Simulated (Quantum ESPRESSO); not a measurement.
Input and output of a self-consistent single point for SrO (I4mm, 2 atoms in the cell) (Quantum ESPRESSO).

Method: PBEsol, GBRV 1.5 ultrasoft (PBESOL) pseudopotentials (plane waves; Quantum ESPRESSO).

The change in words: 1 x 1 x 1 supercell, one Sr atom moved by 0.02 angstrom along z. Reference geometry:
```yaml
crystal:
  lattice:
    - [0.00000, 2.56710, 2.56710]
    - [2.56710, 0.00000, 2.56710]
    - [2.56710, 2.56710, 0.00000]
  atoms:
    - { symbol: Sr, position: [0.00000, 0.00000, 0.00000] }
    - { symbol: O, position: [0.50000, 0.50000, 0.50000] }
```

Reference input (self-consistent single point, DFT, PBEsol, plane waves, GBRV 1.5 ultrasoft (PBESOL) pseudopotentials): ecutwfc = 40 Ry; ecutrho = 200 Ry; occupations = smearing; smearing = fermi-dirac; degauss = 0.0036749 Ry; potentials = {Sr: sr_pbesol_v1.uspp.F.UPF, O: o_pbesol_v1.2.uspp.F.UPF}; K_POINTS = automatic 8 8 8 0 0 0; conv_thr = 1e-09 Ry. This run's input differs from it in these lines:

```diff
@@ -25,3 +25,3 @@
 ATOMIC_POSITIONS {crystal}
-Sr    0.000000000    0.000000000    0.000000000
+Sr    0.003895000    0.003895000   -0.003895000
 O     0.500000000    0.500000000    0.500000000
```

Output (repeated stretches shortened):

```
     Self-consistent Calculation

     iteration #  1     ecut=    40.00 Ry     beta= 0.70

     negative rho (up, down):  6.447E-02 0.000E+00

     total energy              =    -102.17352288 Ry
     estimated scf accuracy    <       0.72794616 Ry

     iteration #  2     ecut=    40.00 Ry     beta= 0.70

     negative rho (up, down):  6.510E-02 0.000E+00

     total energy              =    -102.07625524 Ry
     estimated scf accuracy    <       2.53801576 Ry

     iteration #  3     ecut=    40.00 Ry     beta= 0.70

     negative rho (up, down):  6.960E-02 0.000E+00

     total energy              =    -102.54859968 Ry
     estimated scf accuracy    <       0.01989986 Ry

   [... 8 blocks of this kind left out ...]

     iteration # 12     ecut=    40.00 Ry     beta= 0.70

     negative rho (up, down):  6.663E-02 0.000E+00

     total energy              =    -102.55327854 Ry
     estimated scf accuracy    <          2.7E-09 Ry

     iteration # 13     ecut=    40.00 Ry     beta= 0.70

     negative rho (up, down):  6.663E-02 0.000E+00
     End of self-consistent calculation

     the Fermi energy is    10.1369 ev

!    total energy              =    -102.55327854 Ry
     estimated scf accuracy    <          9.1E-10 Ry
     smearing contrib. (-TS)   =      -0.00000000 Ry
     internal energy E=F+TS    =    -102.55327854 Ry

     convergence has been achieved in  13 iterations

     negative rho (up, down):  6.663E-02 0.000E+00

     Forces acting on atoms (cartesian axes, Ry/au):

     atom    1 type  1   force =     0.00000000    0.00000000   -0.00155645
     atom    2 type  2   force =     0.00000000    0.00000000    0.00155645

     Total force =     0.002201     Total SCF correction =     0.000001

     negative rho (up, down):  6.663E-02 0.000E+00
          total   stress  (Ry/bohr**3)                   (kbar)     P=       -5.97
  -0.00004160   0.00000000  -0.00000000           -6.12        0.00       -0.00
   0.00000000  -0.00004160   0.00000000            0.00       -6.12        0.00
  -0.00000000   0.00000000  -0.00003858           -0.00        0.00       -5.68

   JOB DONE.
```

The run converged in 13 iterations. Against the reference run the free energy is nearly the same (within 1 meV/atom), the pressure moves little (-0.61 to -0.60 GPa), the largest force goes from 0.000 to 0.040 eV/Å and the gap on the mesh hardly changes (3.209 to 3.210 eV).

The starting cell has typed, rounded lattice constants, without a prior relaxation at this level. Its lattice was rescaled by up to half a per cent. For this run, on top of that: 1 x 1 x 1 supercell, one Sr atom moved by 0.02 angstrom along z.
